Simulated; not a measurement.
Input:

```yaml
crystal:
  lattice:
    - [4.09665, 0.00000, 0.00000]
    - [2.04833, 5.82143, 0.00000]
    - [0.00000, 0.00000, 4.28642]
  atoms:
    - { symbol: Pb, position: [0.87316, 0.25368, 0.75000] }
    - { symbol: Pb, position: [0.12684, 0.74632, 0.25000] }
    - { symbol: S, position: [0.64278, 0.71444, 0.75000] }
    - { symbol: S, position: [0.35722, 0.28556, 0.25000] }
```

No spin polarisation.

All numbers come from r2SCAN+rVV10, no SOC, earlier PAW set. k-mesh 9×9×8 (Γ-centred); smearing 0.05 eV (Fermi–Dirac).

**Question.** Predict the gap character, mean in-plane stress (plane normal [001], along the third lattice vector) and band gap.

**Answer.** 
- Gap character: indirect, k = (0, 0.444, 3/8) in the run's primitive reciprocal basis → (0.055, 0.527, 0), near Y on the line Y–C_0
- Mean in-plane stress (compression positive): +0.5 GPa
- Band gap: 1.35 eV

With Pb present, leaving out spin-orbit coupling can change the band edges. The cells carry an imposed strain or load. Stability against distortions was not tested. The cell was made from PbS (space group Cmcm, No. 63; a cell from a computed database, its experimental status unchecked) by this change: biaxial strain −0.79 %, plane normal [001], relaxed out of plane. This is not the structure that PbS has at room temperature and ambient pressure.
